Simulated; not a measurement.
Start of a relaxation of HfO2 (polar orthorhombic (Pca2_1) start, 48-atom cell) (held in this type by symmetry, stable or not):

```xyz
48
Lattice="5.2700 0.0000 0.0000 0.0000 10.1000 0.0000 0.0000 0.0000 10.1600" Properties=species:S:1:pos:R:3 pbc="T T T"
Hf     2.8036     3.7016     1.3106
Hf     2.8036     3.7016     6.3906
Hf     2.8036     8.7516     1.3106
Hf     2.8036     8.7516     6.3906
Hf     5.1014     3.7016     3.8506
Hf     5.1014     3.7016     8.9306
Hf     5.1014     8.7516     3.8506
Hf     5.1014     8.7516     8.9306
Hf     2.4664     1.3483     3.8506
Hf     2.4664     1.3483     8.9306
Hf     2.4664     6.3983     3.8506
Hf     2.4664     6.3983     8.9306
Hf     0.1686     1.3483     1.3106
Hf     0.1686     1.3483     6.3906
Hf     0.1686     6.3983     1.3106
Hf     0.1686     6.3983     6.3906
O      4.5744     4.6814     0.6401
O      4.5744     4.6814     5.7201
O      4.5744     9.7314     0.6401
O      4.5744     9.7314     5.7201
O      3.3306     4.6814     3.1801
O      3.3306     4.6814     8.2601
O      3.3306     9.7314     3.1801
O      3.3306     9.7314     8.2601
O      0.6956     0.3686     3.1801
O      0.6956     0.3686     8.2601
O      0.6956     5.4187     3.1801
O      0.6956     5.4187     8.2601
O      1.9394     0.3686     0.6401
O      1.9394     0.3686     5.7201
O      1.9394     5.4187     0.6401
O      1.9394     5.4187     5.7201
O      1.2437     2.7119     2.5400
O      1.2437     2.7119     7.6200
O      1.2437     7.7619     2.5400
O      1.2437     7.7619     7.6200
O      1.3913     2.7119     0.0000
O      1.3913     2.7119     5.0800
O      1.3913     7.7619     0.0000
O      1.3913     7.7619     5.0800
O      4.0263     2.3382     0.0000
O      4.0263     2.3382     5.0800
O      4.0263     7.3882     0.0000
O      4.0263     7.3882     5.0800
O      3.8787     2.3382     2.5400
O      3.8787     2.3382     7.6200
O      3.8787     7.3882     2.5400
O      3.8787     7.3882     7.6200
```

These are PBE (plane waves to 420 eV, PAW) values and carry that method's errors. Scalar-relativistic, without spin–orbit coupling. Its k-point mesh 4×2×2, Fermi–Dirac width 0.01 eV.

Held fixed: nothing of the cell; free forces relaxed under 0.03 eV/Å.

**Question.** What does it relax into, and how much energy is released?

**Answer.** The energy falls by 1.360 eV, and the end has space group Pca2_1, which the start had and the run cannot lower.

```xyz
48
Lattice="5.2929 0.0000 0.0000 0.0000 10.1375 0.0000 0.0000 0.0000 10.2023" Properties=species:S:1:pos:R:3 pbc="T T T"
Hf     2.8185     3.7190     1.3209
Hf     2.8185     3.7190     6.4221
Hf     2.8185     8.7878     1.3209
Hf     2.8185     8.7878     6.4221
Hf     5.1208     3.7190     3.8715
Hf     5.1208     3.7190     8.9727
Hf     5.1208     8.7878     3.8715
Hf     5.1208     8.7878     8.9727
Hf     2.4744     1.3497     3.8715
Hf     2.4744     1.3497     8.9727
Hf     2.4744     6.4185     3.8715
Hf     2.4744     6.4185     8.9727
Hf     0.1721     1.3497     1.3209
Hf     0.1721     1.3497     6.4221
Hf     0.1721     6.4185     1.3209
Hf     0.1721     6.4185     6.4221
O      4.5803     4.7261     0.5909
O      4.5803     4.7261     5.6921
O      4.5803     9.7948     0.5909
O      4.5803     9.7948     5.6921
O      3.3591     4.7261     3.1415
O      3.3591     4.7261     8.2426
O      3.3591     9.7948     3.1415
O      3.3591     9.7948     8.2426
O      0.7126     0.3427     3.1415
O      0.7126     0.3427     8.2426
O      0.7126     5.4114     3.1415
O      0.7126     5.4114     8.2426
O      1.9338     0.3427     0.5909
O      1.9338     0.3427     5.6921
O      1.9338     5.4114     0.5909
O      1.9338     5.4114     5.6921
O      1.4331     2.7233     2.5977
O      1.4331     2.7233     7.6988
O      1.4331     7.7920     2.5977
O      1.4331     7.7920     7.6988
O      1.2134     2.7233     0.0471
O      1.2134     2.7233     5.1483
O      1.2134     7.7920     0.0471
O      1.2134     7.7920     5.1483
O      3.8598     2.3455     0.0471
O      3.8598     2.3455     5.1483
O      3.8598     7.4142     0.0471
O      3.8598     7.4142     5.1483
O      4.0795     2.3455     2.5977
O      4.0795     2.3455     7.6988
O      4.0795     7.4142     2.5977
O      4.0795     7.4142     7.6988
```
